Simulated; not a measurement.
Start from PbTe in the rock salt structure (space group Fm-3m, No. 225; a = 6.5695 Å). Axes: x, y, z lie along the cube axes.

Structures relaxed with PBE (PAW, no spin-orbit coupling).

Base:

Simulated powder pattern, Cu Kα, λ = 1.54184 Å (kinematic, ideal powder, no thermal factors, no anomalous dispersion; the 14 strongest lines at most, above 2 %, up to 2θ = 90°):

| 2θ (°) | I/Imax (%) | hkl |
|---|---|---|
| 23.45 | 11 | (111) |
| 27.15 | 100 | (200) |
| 38.77 | 79 | (220) |
| 45.81 | 6.5 | (311) |
| 47.97 | 29 | (222) |
| 55.99 | 14 | (400) |
| 61.53 | 2.9 | (331) |
| 63.31 | 38 | (420) |
| 70.18 | 28 | (422) |
| 75.14 | 2.3 | (511) |
| 83.18 | 9.1 | (440) |
| 87.93 | 2.5 | (531) |
| 89.51 | 20 | (600) |

After one change:

Simulated powder pattern, Cu Kα, λ = 1.54184 Å (kinematic, ideal powder, no thermal factors, no anomalous dispersion; the 14 strongest lines at most, above 2 %, up to 2θ = 90°):

```
2θ (°)  I/Imax (%)
------  ----------
23.38          8.3
27.11          100
38.60           40
38.83           39
47.81           22
48.19          7.1
55.91           14
63.05           19
63.38           19
69.85          7.1
70.00           14
70.46          6.9
89.07          7.9
89.36          7.9
```

### Question
Which of these changes matches the shifts?
(A) biaxial strain +0.42 %, plane normal [111], relaxed out of plane
(B) biaxial strain −1.67 %, plane normal [111], relaxed out of plane
(C) biaxial strain −2.50 %, plane normal [111], relaxed out of plane
(D) biaxial strain −2.08 %, plane normal [111], relaxed out of plane

### Answer
A, biaxial strain +0.42 %, plane normal [111], relaxed out of plane. Its volume per atom is 35.58 Å³ against 35.44 Å³, and its space group is R-3m (No. 166).

No phonon test of stability was made.
